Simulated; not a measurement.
Step 5 of a relaxation of a melt-quenched model of amorphous Zr20O43Sc2. It is a model cell: composition and starting density were chosen by hand, and all elements were melted together.

```xyz
65
Lattice="9.6023 0.2627 0.1451 0.2627 9.0848 0.0506 0.1451 0.0506 9.5350" Properties=species:S:1:pos:R:3 pbc="T T T"
Zr     9.5098     3.5014     1.8630
Zr     7.8525     4.9666     5.2122
Zr     2.9889     2.2590     8.7010
Zr     7.2323     9.0307     7.2549
Zr     1.6589     4.0574     6.4727
Zr     3.0660     0.2448     5.7399
Zr     6.7953     3.0213     8.9109
Zr     6.5585     5.9847     1.8212
Zr     0.6308     7.5197     5.6334
Zr     9.6303     6.7507     2.5494
Zr     8.8795     1.9156     5.2638
Zr     9.4821     1.3123     8.8655
Zr     4.4841     2.0732     2.6091
Zr     3.0061     5.0605     0.7829
Zr     7.2545     9.2950     1.5684
Zr     4.1334     8.1230     9.4595
Zr     4.0952     5.6254     4.3521
Zr     6.4574     8.0517     4.4992
Zr     5.8189     5.9164     7.7016
Zr     1.5395     0.4209     2.3288
O      9.5604     3.8010     5.6274
O      2.5082     7.5499     6.2348
O      1.0962     2.2041     7.6579
O      3.2050     2.4903     6.3377
O      2.9326     1.0885     3.7039
O      2.3548     4.2766     8.5294
O      5.8454     0.5786     3.2233
O      8.6400     6.5058     0.6952
O      9.4825     8.5262     7.8255
O      1.2363     1.7611     0.6611
O      9.2606     6.3510     4.5484
O      8.0301     1.8701     7.2221
O      2.3043     4.9874     4.8165
O      5.7153     7.9750     8.1167
O      4.3807     5.6936     2.1995
O      8.7072     3.0974     9.7028
O      5.4414     0.6588     5.9677
O      6.2945     5.9245     4.0069
O      1.2726     7.8113     3.3615
O      5.0239     2.5685     8.1423
O      4.6187     3.4702     4.0045
O      7.2346     0.7613     9.0933
O      7.2021     3.0620     4.8000
O      0.1001     1.8230     3.1205
O      5.8780     7.7848     1.0998
O      0.9780     0.5114     5.4493
O      9.3515     9.2798     1.3190
O      8.2808     9.0219     5.3430
O      4.4591     7.7127     4.6443
O      7.0190     4.3132     7.1172
O      6.4172     4.9761     9.5859
O      1.2170     4.7907     1.8360
O      4.1556     6.1505     8.8817
O      7.7191     7.6430     2.8347
O      7.1116     6.9388     6.3278
O      0.5405     5.7724     6.9777
O      8.2190     4.8231     2.6789
O      4.7247     5.0367     6.2287
O      3.3823     0.4299     1.2537
O      3.0993     0.2891     8.0077
O      3.5429     3.1304     1.0619
O      6.1743     2.2160     1.3500
O      1.9690     7.1113     0.5402
Sc     5.2546     2.9360     5.9780
Sc     0.5741     6.6775     8.7393
```

Level of theory: PBE, scalar-relativistic without spin-orbit coupling (plane waves to 420 eV, PAW). Sampling: the zone centre alone; Fermi-Dirac width 0.02 eV; no spin polarisation.

Problem. Predict the force on each atom.

Solution. 
```tsv
atom	Fx	Fy	Fz
Zr1	-0.02	-0.03	-0.09
Zr2	-0.19	-0.07	0.18
Zr3	-0.09	0.06	-0.06
Zr4	0.06	0.06	0.06
Zr5	0.17	-0.21	0.05
Zr6	0.08	0.02	-0.04
Zr7	0.13	0.01	0.02
Zr8	0.00	-0.02	-0.06
Zr9	0.06	0.02	0.04
Zr10	-0.03	-0.02	0.01
Zr11	-0.29	-0.05	0.10
Zr12	0.07	0.08	0.02
Zr13	0.05	-0.05	-0.06
Zr14	-0.01	-0.03	-0.09
Zr15	0.00	0.06	-0.01
Zr16	0.06	-0.02	-0.03
Zr17	0.08	0.01	-0.07
Zr18	-0.13	0.03	-0.08
Zr19	-0.04	-0.15	-0.02
Zr20	0.03	0.06	-0.04
O21	0.07	0.03	-0.03
O22	-0.09	0.00	0.04
O23	-0.08	-0.09	0.05
O24	0.02	-0.02	-0.01
O25	-0.07	-0.03	0.02
O26	0.05	0.02	0.07
O27	-0.02	0.01	0.04
O28	0.12	0.02	-0.11
O29	0.05	-0.01	-0.01
O30	0.00	0.04	0.00
O31	0.06	0.06	0.00
O32	0.09	0.01	-0.06
O33	0.03	0.05	0.04
O34	0.01	0.07	0.03
O35	0.00	0.02	0.01
O36	0.01	0.04	0.03
O37	0.00	-0.01	-0.02
O38	-0.02	0.01	-0.03
O39	-0.04	-0.02	0.05
O40	-0.05	0.00	-0.03
O41	0.03	-0.03	0.04
O42	-0.04	-0.03	0.00
O43	0.01	0.04	0.02
O44	0.03	-0.03	-0.08
O45	-0.03	-0.07	-0.02
O46	0.00	0.00	-0.03
O47	0.01	-0.01	0.01
O48	0.04	0.02	-0.03
O49	-0.02	0.01	0.03
O50	0.10	0.10	0.06
O51	-0.01	0.03	0.05
O52	0.00	0.05	0.01
O53	-0.01	0.02	0.02
O54	0.03	-0.04	0.03
O55	0.05	-0.04	-0.08
O56	-0.05	0.09	-0.04
O57	-0.03	0.04	-0.01
O58	-0.06	0.01	0.06
O59	0.02	-0.07	0.03
O60	0.02	-0.05	-0.01
O61	0.01	0.02	-0.01
O62	-0.01	-0.01	-0.03
O63	-0.01	0.03	0.02
Sc64	-0.09	-0.05	-0.11
Sc65	-0.11	0.00	0.15
```
(forces in eV/Å)
